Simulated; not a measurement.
Data:

```
CELL_PARAMETERS angstrom
     -0.09739     3.16317     3.18536
      3.16317    -0.09739     3.18536
      3.06577     3.06577     0.00000
ATOMIC_POSITIONS crystal
  Sn 0.00000 0.00000 0.00000
  Te 0.50000 0.50000 0.50000
```

All values below come from r2SCAN with spin-orbit coupling, rigid bands (plane waves, PAW). Condition of this run: uniaxial stress along [110] of 2 GPa (compression positive) (the target of the relaxation). How the cell was made: cell and atoms relaxed with r2SCAN, then loaded as said.

Task: Is this a good metal at this level?

Result: No. No gap is resolved, and few carriers conduct, as in a semimetal or a zero-gap semiconductor. N(E_F) = 0.057 states/eV a cell at 300 K and the Drude plasma energy along x and y is 0.77 eV, several times under that of a simple or noble metal.
